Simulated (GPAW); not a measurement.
## Short convergence ladders for Lu (P-3m1, 2 atoms in the cell)

```yaml
crystal:
  lattice:
    - [1.74125, -3.01593, 0.00000]
    - [1.74125, 3.01593, 0.00000]
    - [0.00000, 0.00000, 5.52225]
  atoms:
    - { symbol: Lu, position: [0.33333, 0.66667, 0.25905] }
    - { symbol: Lu, position: [0.66667, 0.33333, 0.75000] }
```

Base method: PBE, GPAW PAW datasets PBE (gpaw-data 1.0.1) (plane waves; GPAW).

Base settings: mode = pw; ecut = 800 eV; xc = PBE; kpts = 5 5 3; mesh shift (steps) = 0 0 0; occupations.name = methfessel-paxton; occupations.width = 0.1 eV; occupations.order = 0; nbands = -10; convergence.density = 1e-05 e/electron.

The count of work is k-points × plane waves × bands × iterations; it is no time. Core times come from one kind of shared machine, to one figure; runs under 30 s give none.

**The k-point mesh**

The second cell is the first with its lattice scaled by 0.98.

Only quantities that move along the ladder and can be compared are tabulated.

```csv
kpts,free energy less the last step's (meV/atom),energy of the compressed cell less the first (meV/atom),pressure (GPa),largest difference of a force vector from the last step's (eV/Å),count of work / last,core time / last (rough)
2 2 1,-522.01,-90.73,-9.20,0.043,0.041,–
3 3 2,80.49,13.68,-0.26,0.037,0.17,0.3
4 4 3,20.02,29.19,1.08,0.009,0.19,0.4
5 5 3,29.53,23.80,0.62,0.019,0.23,0.4
8 8 4,0.00,20.11,0.21,0.000,1.0,1
```

State of the pressure at the end of the ladder: still drifting one way, by 0.87 GPa over the last two steps, so the last step is no safe reference.

Coarsest kpts that holds the forces within 0.01 eV/Å: not settled: the last two steps still differ by 0.019 eV/Å, over half the tolerance, so the ladder does not show it.

Coarsest kpts that holds the free energy within 5 meV/atom: not settled: the last two steps still differ by 30 meV/atom, over half the tolerance, so the ladder does not show it.

**The k-point mesh at a smearing width of 0.02 eV**

In this ladder: occupations.width = 0.02 eV.

Only quantities that move along the ladder and can be compared are tabulated.

```csv
kpts,free energy less the last step's (meV/atom),pressure (GPa),largest difference of a force vector from the last step's (eV/Å),count of work / last,core time / last (rough)
4 4 2,11.48,1.10,0.138,0.12,–
6 6 3,-0.10,-0.37,0.025,0.19,0.2
8 8 5,5.78,0.38,0.034,0.64,0.6
10 10 6,0.00,0.09,0.000,1.0,1
```

Coarsest kpts that holds the free energy within 5 meV/atom: not settled: the last two steps still differ by 5.8 meV/atom, over half the tolerance, so the ladder does not show it.

Coarsest kpts that holds the forces within 0.02 eV/Å: not settled: the last two steps still differ by 0.034 eV/Å, over half the tolerance, so the ladder does not show it.

Coarsest kpts that holds the pressure within 0.5 GPa: not settled: the last two steps still differ by 0.29 GPa, over half the tolerance, so the ladder does not show it.

**The setting conv density**

Moved along: convergence.energy, convergence.eigenstates.

The mesh stays at the base's, so the ladder's end is converged at best in this setting alone.

Only quantities that move along the ladder and can be compared are tabulated.

| convergence.density | pressure (GPa) | largest difference of a force vector from the last step's (eV/Å) | core time / last (rough) |
|---|---|---|---|
| 0.01 e/electron | 1.37 | 0.037 | – |
| 0.0001 e/electron | 0.63 | 0.010 | 0.5 |
| 1e-05 e/electron | 0.62 | 0.000 | 0.6 |
| 1e-07 e/electron | 0.63 | 0.000 | 1 |

Coarsest convergence.density that holds the forces within 0.005 eV/Å of the last step, with all finer ones: 1e-05 e/electron; the step before is off by 0.010 eV/Å.

Coarsest convergence.density that holds the pressure within 0.5 GPa of the last step, with all finer ones: 0.0001 e/electron; the step before is off by 0.75 GPa.

On the base run: the starting cell has typed, rounded lattice constants, without a prior relaxation at this level. Its lattice was rescaled by up to half a per cent. One atom was moved a little off its site on purpose. Without a gap this mesh is coarse (it stands for a supercell whose shortest vector is 17 Å).
